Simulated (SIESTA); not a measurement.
SIESTA run on CaNiN (P4_2/mmc, 6 atoms in the cell): relaxation of cell and atoms.

Method: GGA PBEsol, numerical atomic orbitals TZP, PseudoDojo PBEsol standard norm-conserving potentials (rewritten from UPF to PSML) (SIESTA).

```xyz
6
Lattice="3.5366 0.0000 0.0000 0.0000 3.5366 0.0000 0.0000 0.0000 7.0467" Properties=species:S:1:pos:R:3 pbc="T T T"
Ca     0.0000     0.0000     5.2850
Ca     0.0000     0.0000     1.7617
Ni     1.7683     1.7683     0.0000
Ni     1.7683     1.7683     3.5234
N      1.7683     0.0000     3.5234
N      0.0000     1.7683     0.0000
```
Moments meant for the start (each program seeds them in its own way; μB, in the order of the atoms Ca Ca Ni Ni N N): 0.0 0.0 2.0 2.0 0.0 0.0.

Reference input (self-consistent single point, DFT, GGA PBEsol, numerical atomic orbitals TZP, PseudoDojo PBEsol standard norm-conserving potentials (rewritten from UPF to PSML)): XC.functional = GGA; XC.authors = PBEsol; potentials = PseudoDojo PBEsol standard; PAO.BasisSize = TZP; PAO.EnergyShift = 0.01 Ry; MeshCutoff = 350 Ry; kgrid.MonkhorstPack = 6 6 3; OccupationFunction = MP; OccupationMPOrder = 0; ElectronicTemperature = 0.136 eV; Spin = polarized; DM.InitSpin = [1 +0.00, 2 +0.00, 3 +2.00, 4 +2.00, 5 +0.00, 6 +0.00]. This run's input differs from it in these lines:

```diff
@@ -56,2 +56,7 @@
 Diag.ParallelOverK           true
+MD.TypeOfRun                 FIRE
+MD.Steps                     40
+MD.MaxForceTol               0.02 eV/Ang
+MD.VariableCell              true
+MD.MaxStressTol              0.05 GPa
 WriteForces                  true
```

The program printed (abridged):

```
        iscf     Eharris(eV)        E_KS(eV)     FreeEng(eV)     dDmax    Ef(eV) dHmax(eV)
   scf:    1   -11549.015319   -11714.550374   -11714.594665  3.737087 -2.175196 38.609137
     spin moment: {S} , |S| = {        0.0        0.0    3.38525 }     3.38525
   scf:    2   -11809.850273   -11781.255323   -11781.271096  1.589870 -4.418922  7.420449
     spin moment: {S} , |S| = {        0.0        0.0    2.00113 }     2.00113
   scf:    3   -11787.279669   -11785.086619   -11785.099259  0.153593 -4.797806  2.868191
     spin moment: {S} , |S| = {        0.0        0.0    1.78711 }     1.78711
   [... lines left out ...]
     spin moment: {S} , |S| = {        0.0        0.0    0.34123 }     0.34123
   scf:   30   -11786.026349   -11786.026450   -11786.063083  0.000294 -4.571900  0.000458
     spin moment: {S} , |S| = {        0.0        0.0    0.33812 }     0.33812
   scf:   31   -11786.026366   -11786.026408   -11786.063083  0.000154 -4.571945  0.000307
     spin moment: {S} , |S| = {        0.0        0.0    0.33686 }     0.33686
   scf:   32   -11786.026398   -11786.026403   -11786.063083  0.000027 -4.571955  0.000245
     spin moment: {S} , |S| = {        0.0        0.0    0.33666 }     0.33666
SCF Convergence by DM+H criterion
max |DM_out - DM_in|         :     0.0000271827
max |H_out - H_in|      (eV) :     0.0002445715
SCF cycle converged after 32 iterations

Using DM_out to compute the final energy and forces

siesta: E_KS(eV) =           -11786.0264

siesta: E_KS - E_eggbox =    -11786.0264

siesta: Atomic forces (eV/Ang):
     1   -0.000000   -0.000000    0.000002
     2    0.000000    0.000000   -0.000002
     3    0.000000   -0.000000   -0.000000
     4    0.000000   -0.000000   -0.000000
     5   -0.000000   -0.000000    0.000000
     6   -0.000000   -0.000000    0.000000
   Tot    0.000000   -0.000000   -0.000000
   Max    0.000002
   Res    0.000001    sqrt( Sum f_i^2 / 3N )
   Max    0.000002    constrained

   [... lines left out ...]
siesta: Pressure (static):         18.07416493  kBar
siesta: Pressure (total):         18.07416493  kBar
No target stress found, assuming hydrostatic MD.TargetPressure.
Target stress (kBar)
outcell: Cell volume (Ang**3)        :     89.6335
        iscf     Eharris(eV)        E_KS(eV)     FreeEng(eV)     dDmax    Ef(eV) dHmax(eV)
siesta: Pressure (static):         -0.14539615  kBar
siesta: Pressure (total):         -0.14539615  kBar
outcell: Cell volume (Ang**3)        :     89.6335
siesta: FreeEng =    -11786.082999
   [... lines left out ...]

mulliken: Qtot =       33.000

Mulliken Atomic Populations:
Atom #   charge [q] valence [e]      Sz [e]  Species
     1     0.762036    9.237964   -0.000005  Ca
     2     0.762036    9.237964   -0.000005  Ca
     3    -0.057601   18.057601    0.000054  Ni
     4    -0.057602   18.057602    0.000054  Ni
     5    -0.704435    5.704435    0.000029  N
     6    -0.704435    5.704435    0.000029  N
 Total     0.000000                0.000156
```

The run converged. 

Summary of the result:
| Item | Result |
|---|---|
| Free energy E − TS | -11786.0830 eV |
| Fermi level (on the code's own zero) | -4.49 eV |
| Pressure | -0.01 GPa |
| Size of the cell's spin moment | 0.00 μB |
| Final cell | a = b = 3.527 Å, c = 7.204 Å, α = β = γ = 90.00° |
| Final volume per atom | 14.94 Å³ |
| Relaxation steps | 38 |

The starting cell comes from a database of computed structures (which also holds hypothetical and non-ambient phases and stackings), without a prior relaxation at this level. The starting moments vanished: the run ended non-magnetic, which need not be the lowest state. Values carry the incompleteness of an atom-centred basis.

Cost on one core of a shared machine: roughly 10 min.
